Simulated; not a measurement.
Starting structure for OH on monolayer 1H WSe2, one in a 3x3 cell, started at the site 'bridge Se-Se (span 3.3 Å)'.

Host crystal: monolayer 1H WSe2, with a band gap (PBE, scalar-relativistic without spin-orbit coupling).

```yaml
crystal:
  lattice:
    - [9.96067, 0.00000, 0.00000]
    - [-4.98034, 8.62619, 0.00000]
    - [0.00000, 0.00000, 22.50000]
  atoms:
    - { symbol: W, position: [0.11111, 0.22222, 0.50000] }
    - { symbol: W, position: [0.11111, 0.55556, 0.50000] }
    - { symbol: W, position: [0.11111, 0.88889, 0.50000] }
    - { symbol: W, position: [0.44444, 0.22222, 0.50000] }
    - { symbol: W, position: [0.44444, 0.55556, 0.50000] }
    - { symbol: W, position: [0.44444, 0.88889, 0.50000] }
    - { symbol: W, position: [0.77778, 0.22222, 0.50000] }
    - { symbol: W, position: [0.77778, 0.55556, 0.50000] }
    - { symbol: W, position: [0.77778, 0.88889, 0.50000] }
    - { symbol: Se, position: [0.22222, 0.11111, 0.57459] }
    - { symbol: Se, position: [0.22222, 0.44444, 0.57459] }
    - { symbol: Se, position: [0.22222, 0.77778, 0.57459] }
    - { symbol: Se, position: [0.55556, 0.11111, 0.57459] }
    - { symbol: Se, position: [0.55556, 0.44444, 0.57459] }
    - { symbol: Se, position: [0.55556, 0.77778, 0.57459] }
    - { symbol: Se, position: [0.88889, 0.11111, 0.57459] }
    - { symbol: Se, position: [0.88889, 0.44444, 0.57459] }
    - { symbol: Se, position: [0.88889, 0.77778, 0.57459] }
    - { symbol: Se, position: [0.22222, 0.11111, 0.42541] }
    - { symbol: Se, position: [0.22222, 0.44444, 0.42541] }
    - { symbol: Se, position: [0.22222, 0.77778, 0.42541] }
    - { symbol: Se, position: [0.55556, 0.11111, 0.42541] }
    - { symbol: Se, position: [0.55556, 0.44444, 0.42541] }
    - { symbol: Se, position: [0.55556, 0.77778, 0.42541] }
    - { symbol: Se, position: [0.88889, 0.11111, 0.42541] }
    - { symbol: Se, position: [0.88889, 0.44444, 0.42541] }
    - { symbol: Se, position: [0.88889, 0.77778, 0.42541] }
    - { symbol: O, position: [0.05556, 0.27778, 0.61459] }
    - { symbol: H, position: [0.11077, 0.27778, 0.65014] }
```

Computed with PBE (plane waves to 420 eV, PAW).

Model: 29-atom slab, 2x2x1 mesh, Fermi-Dirac 0.01 eV, dipole correction, 1 atoms held, the rest relaxed; no symmetry held; spin-polarised, no spin-orbit, no U, no dispersion correction. Held atoms (counted from 1): 5.

**Question.** Which atoms move most when this structure relaxes, how far, and what energy is gained?

**Answer.** the energy falls by 2.80 eV. The run ends with a moment of 1.0 μB a cell. At the end it is bonded to Se. In PBE it is, or lies within 0.03 eV of, the lowest of the starts that converged. Moves over a fifth of the largest (Å, atoms counted from 1):

```
atom     Δx    Δy    Δz
----  -----  ----  ----
O28   -0.09  1.17  1.05
H29    0.14  0.94  0.79
```

Path of the relaxation:

```csv
step,E − E_final (eV),largest force component (eV/Å)
1,2.799,5.141
3,0.998,2.429
5,0.353,1.180
7,0.095,0.517
9,0.020,0.104
12,0.006,0.035
14,0.002,0.216
16,0.000,0.005
```
